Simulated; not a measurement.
The parent structure is V3Si in the A15 (Cr3Si type) structure (space group Pm-3n, No. 223; a = 4.701 Å). Axes: x, y, z lie along the cube axes.

Calculations: PBE (PAW; 420 eV plane waves; spin-orbit coupling left out).

Before the change:

```
Property           Result
---------------  --------
Pressure          0.0 GPa
Volume per atom  12.99 Å³
```

Modification: tensile biaxial strain of 1.74 % in the plane normal to [001], as in epitaxy on a mismatched substrate; the out-of-plane cell vector and the atoms relax.

How does this affect the energy relative to the base, pressure and volume per atom?

The energy increases by 6.0 meV/atom; the pressure (mean of the normal stresses, compression positive) goes from zero to -3.1 GPa; the volume per atom goes up by 0.23 Å³, from 12.99 Å³ to 13.22 Å³.

Without a gap, meshes like the base's 10×10×10 leave anisotropic stresses uncertain by several tenths of a GPa, and small strain energies with them. No phonon test of stability was made. Starting moments died away, wholly or in part, for the base; another magnetic solution may exist. All final runs are without spin polarisation.
